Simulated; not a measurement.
Base system: ZnS in the zinc blende structure (space group F-43m, No. 216; a = 5.443 Å). Axes: x, y, z lie along the cube axes.

Computed with PBE (plane waves to 420 eV, PAW, scalar-relativistic without spin-orbit coupling), earlier PAW set.

Before the change:

| Property | Value |
|---|---|
| Valley order | Γ 2.01 eV; L along ⟨111⟩ 3.26 eV; X along ⟨100⟩ 3.45 eV |

Modification: tensor shear ε_xy = +0.99 % (engineering shear γ = 0.0198); the atoms relax in the strained cell.

### Question
What happens to the valley order?

### Answer
The valley order (the lowest conduction-band minima on the path, energy above the VBM, named in the base's zone) changes from Γ 2.01 eV; L along ⟨111⟩ 3.26 eV; X along ⟨100⟩ 3.45 eV to Γ 1.96 eV; L along [1-11] 3.13 eV; L along [11-1] 3.28 eV; X along [001] 3.36 eV.

### Question
Estimate the effect on the stress.

### Answer
The stress (xx, yy, zz, yz, xz, xy; compression positive) comes out as (0.01, 0.01, 0.01, 0.00, 0.00, -0.91) GPa.

The levels and masses belong to the bands next to the band gap. Whether these cells are dynamically stable was not tested.

The program is a quantum-chemistry and plane-wave code.
